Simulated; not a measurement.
**AlN in the wurtzite structure (space group P6_3mc, No. 186)**

```cif
data_Al2N2
_chemical_formula_sum 'Al2 N2'
_space_group_name_H-M_alt 'P63mc'
_space_group_IT_number 186
_space_group_name_Hall 'P 6c -2c'
_cell_length_a 3.12980
_cell_length_b 3.12980
_cell_length_c 5.01733
_cell_angle_alpha 90.000
_cell_angle_beta 90.000
_cell_angle_gamma 120.000
loop_
_atom_site_label
_atom_site_type_symbol
_atom_site_symmetry_multiplicity
_atom_site_Wyckoff_symbol
_atom_site_fract_x
_atom_site_fract_y
_atom_site_fract_z
_atom_site_occupancy
Al1 Al 2 b 0.66667 0.33333 0.00337 1
N1 N 2 b 0.33333 0.66667 0.12183 1
```

All numbers come from an electronic-structure code, PBE, PAW, cutoff 420 eV, scalar-relativistic without spin-orbit coupling, earlier PAW set. Settings: 12×12×7 k-points, 0.05 eV Fermi–Dirac smearing.

| Quantity | Value |
|---|---|
| Volume per atom | 10.64 Å³ |
| Density | 3.20 g/cm³ |
| Band gap | 4.04 eV, direct at Γ |
| Electron mass (principal values) | 0.28, 0.30, 0.30 mₑ |
| Total energy | -462.130 eV/atom (σ→0; compares only within this code and set-up) |

Effective masses come from finite differences of ±0.01 Å⁻¹. Whether these cells are dynamically stable was not tested.
